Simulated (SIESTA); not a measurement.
A relaxation of the atoms of a (100) slab of CdS (cut from a parent of space group no. 216; 8 atoms in the cell) with SIESTA.

Method: GGA revPBE, numerical atomic orbitals DZP, PseudoDojo PBE standard norm-conserving potentials (rewritten from UPF to PSML) in SIESTA.

The change in words: atoms moved at random; MD.TypeOfRun: default → CG; MD.Steps: default → 40; MD.MaxForceTol: default → 0.1 eV/Ang. Reference geometry:
```
CELL_PARAMETERS angstrom
      4.26310     0.00000     0.00000
     -4.26310     4.26310     0.00000
      0.00000     0.00000    20.30040
ATOMIC_POSITIONS crystal
  Cd 0.00000 0.00000 0.46376
  Cd 0.00000 0.50000 0.31879
  Cd 0.00000 0.00000 0.75370
  Cd 0.00000 0.50000 0.60873
  S  0.50000 0.00000 0.24630
  S  0.50000 0.50000 0.39127
  S  0.50000 0.00000 0.53625
  S  0.50000 0.50000 0.68121
```

Reference input (self-consistent single point, DFT, GGA revPBE, numerical atomic orbitals DZP, PseudoDojo PBE standard norm-conserving potentials (rewritten from UPF to PSML)): XC.functional = GGA; XC.authors = revPBE; potentials = PseudoDojo PBE standard; PAO.BasisSize = DZP; PAO.EnergyShift = 0.01 Ry; MeshCutoff = 300 Ry; kgrid.MonkhorstPack = 5 5 1; OccupationFunction = MP; OccupationMPOrder = 1; ElectronicTemperature = 2320.9 K; MaxSCFIterations = 150; SCF.Mixer.Method = Broyden. This run's input differs from it in these lines:

```diff
@@ -18,10 +18,10 @@
 %block AtomicCoordinatesAndAtomicSpecies
-     0.000000000    0.000000000    0.463759000  1
-     1.000000000    0.500000000    0.318787000  1
-     0.000000000    0.000000000    0.753699000  1
-     1.000000000    0.500000000    0.608727000  1
-     0.500000000    0.000000000    0.246301000  2
-     0.500000000    0.500000000    0.391273000  2
-     0.500000000    0.000000000    0.536246000  2
-     0.500000000    0.500000000    0.681213000  2
+    -0.004276000   -0.005794000    0.462747000  1
+     0.990172000    0.491433000    0.318565000  1
+     0.004412000    0.000216000    0.753127000  1
+     0.994440000    0.500243000    0.608234000  1
+     0.510680000    0.004180000    0.245782000  2
+     0.505101000    0.502502000    0.392792000  2
+     0.502969000    0.005617000    0.537888000  2
+     0.496501000    0.501602000    0.680870000  2
 %endblock AtomicCoordinatesAndAtomicSpecies
@@ -48,2 +48,5 @@
 Diag.ParallelOverK           true
+MD.TypeOfRun                 CG
+MD.Steps                     40
+MD.MaxForceTol               0.1 eV/Ang
 WriteForces                  true
```

The program printed (abridged):

```
        iscf     Eharris(eV)        E_KS(eV)     FreeEng(eV)     dDmax    Ef(eV) dHmax(eV)
   scf:    1   -20191.747771   -20249.739716   -20249.733579  1.525493 -4.143154 31.061051
   scf:    2   -19117.336509   -19933.734212   -19933.735560  2.456346 -1.835720102.076725
   scf:    3   -20104.377324   -20261.992137   -20261.985066  2.215442 -3.916814 22.614544
   scf:    4   -20161.374108   -20252.291805   -20252.315760  1.891193 -3.460981 29.181950
   scf:    5   -20178.167162   -20218.493463   -20218.496744  0.491378 -2.604183 44.189707
   [... 23 lines left out ...]
   scf:   29   -20279.164271   -20279.164259   -20279.183332  0.000482 -4.000384  0.003887
   scf:   30   -20279.164248   -20279.164254   -20279.183333  0.000186 -4.000365  0.000917
   scf:   31   -20279.164257   -20279.164255   -20279.183333  0.000034 -4.000375  0.000093
   scf:   32   -20279.164255   -20279.164255   -20279.183333  0.000009 -4.000378  0.000110
SCF Convergence by DM+H criterion
max |DM_out - DM_in|         :     0.0000090920
max |H_out - H_in|      (eV) :     0.0001099965
SCF cycle converged after 32 iterations

Using DM_out to compute the final energy and forces

siesta: E_KS(eV) =           -20279.1643

siesta: E_KS - E_eggbox =    -20279.1643

siesta: Atomic forces (eV/Ang):
     1   -0.048339    0.178903   -0.164952
     2    0.069669    0.132746   -0.636956
     3   -0.021250    0.023926   -0.416612
     4    0.014070    0.111961   -0.411382
     5   -0.020891   -0.139144    0.730306
     6   -0.069593   -0.145694    0.271166
     7    0.061000   -0.143073    0.152898
     8    0.014440   -0.017279    0.472697
   Tot   -0.000896    0.002346   -0.002835
   Max    0.730306
   Res    0.271613    sqrt( Sum f_i^2 / 3N )
   Max    0.730306    constrained

   [... lines left out ...]
outcell: Cell volume (Ang**3)        :    368.9404
        iscf     Eharris(eV)        E_KS(eV)     FreeEng(eV)     dDmax    Ef(eV) dHmax(eV)
siesta: FreeEng =    -20279.343525
siesta: Cell volume =        368.940428 Ang**3
siesta:         -11.23582307         -9.09392795  kBar
   [... lines left out ...]
     1     0.316660   19.683340  Cd
     2     0.287060   19.712940  Cd
     3     0.255326   19.744674  Cd
     4     0.300251   19.699749  Cd
     5    -0.230671    6.230671  S
     6    -0.302394    6.302394  S
     7    -0.317486    6.317486  S
     8    -0.308747    6.308747  S
 Total     0.000000

siesta: Electric dipole (a.u.)  =    0.000000   -0.000000    1.638601
siesta: Electric dipole (Debye) =    0.000000   -0.000000    4.164907
```

The run converged. 

Summary of the result:
```
Property                                                 Result
-----------------------------------------------  --------------
Free energy E − TS                               -20279.3435 eV
Fermi level (on the code's own zero)                   -3.86 eV
Pressure averaged over the cell with its vacuum       -1.12 GPa
Largest force (vector length)                        0.092 eV/Å
Relaxation steps                                              7
```

The starting cell comes from a database of computed structures (which also holds hypothetical and non-ambient phases and stackings), without a prior relaxation at this level. The slab is cut from that crystal, and its faces start unrelaxed. Its lattice was rescaled in the plane by a random factor within 2.5 % of one. For this run, on top of that: atoms moved at random. Spin polarisation is off, though cut faces can carry moments; the slab shows no gap. It is polar, with one face of Cd and the other of S, and the input sets no dipole correction, so the energy, forces and Fermi level carry the field between periodic images. The small surface cell also rules out larger reconstructions. Values carry the incompleteness of an atom-centred basis.

Cost on one core of a shared machine: roughly 3 min.
